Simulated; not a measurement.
**Tl: response to strain**

Consider Tl in the hcp (Mg type) structure (space group P6_3/mmc, No. 194; a = 3.476 Å, c = 5.472 Å; relaxed with 0.1 eV smearing). Axes: x lies along a and z along c of the hexagonal cell.

Strains are applied to the cell and any free atomic positions relax.

Calculations: PBEsol, PAW, 420 eV (no SOC).

Notes on the quantities. energy relative to the base: free energy F; pressure: mean of the normal stresses, compression positive.

```json
[
 {"change": "base", "volume per atom": "28.63 Å³", "energy relative to the base": "0 meV/atom", "pressure": "0.0 GPa", "largest internal atomic displacement": "–"},
 {"change": "uniaxial strain ε_xx = −3.00 %", "volume per atom": "27.77 Å³", "energy relative to the base": "(withheld)", "pressure": "(withheld)", "largest internal atomic displacement": "(withheld)"},
 {"change": "uniaxial strain ε_xx = −2.00 %", "volume per atom": "28.05 Å³", "energy relative to the base": "+1.5 meV/atom", "pressure": "0.7 GPa", "largest internal atomic displacement": "0.023 Å"},
 {"change": "uniaxial strain ε_xx = −1.50 %", "volume per atom": "28.20 Å³", "energy relative to the base": "+0.8 meV/atom", "pressure": "0.5 GPa", "largest internal atomic displacement": "0.017 Å"},
 {"change": "uniaxial strain ε_xx = −0.50 %", "volume per atom": "28.48 Å³", "energy relative to the base": "+0.1 meV/atom", "pressure": "0.2 GPa", "largest internal atomic displacement": "–"},
 {"change": "uniaxial strain ε_xx = +0.50 %", "volume per atom": "28.77 Å³", "energy relative to the base": "+0.1 meV/atom", "pressure": "-0.2 GPa", "largest internal atomic displacement": "–"},
 {"change": "uniaxial strain ε_xx = +1.00 %", "volume per atom": "28.91 Å³", "energy relative to the base": "+0.3 meV/atom", "pressure": "-0.3 GPa", "largest internal atomic displacement": "0.011 Å"},
 {"change": "uniaxial strain ε_xx = +1.50 %", "volume per atom": "29.06 Å³", "energy relative to the base": "+0.8 meV/atom", "pressure": "-0.5 GPa", "largest internal atomic displacement": "0.016 Å"},
 {"change": "uniaxial strain ε_xx = +2.00 %", "volume per atom": "29.20 Å³", "energy relative to the base": "+1.3 meV/atom", "pressure": "-0.6 GPa", "largest internal atomic displacement": "0.021 Å"},
 {"change": "uniaxial strain ε_xx = +3.00 %", "volume per atom": "29.49 Å³", "energy relative to the base": "+2.9 meV/atom", "pressure": "-0.9 GPa", "largest internal atomic displacement": "0.031 Å"}
]
```

Task: Complete the table.

Result: 
- uniaxial strain ε_xx = −3.00 %, energy relative to the base: +3.6 meV/atom
- uniaxial strain ε_xx = −3.00 %, pressure: 1.2 GPa
- uniaxial strain ε_xx = −3.00 %, largest internal atomic displacement: 0.034 Å

No phonon test of stability was made.
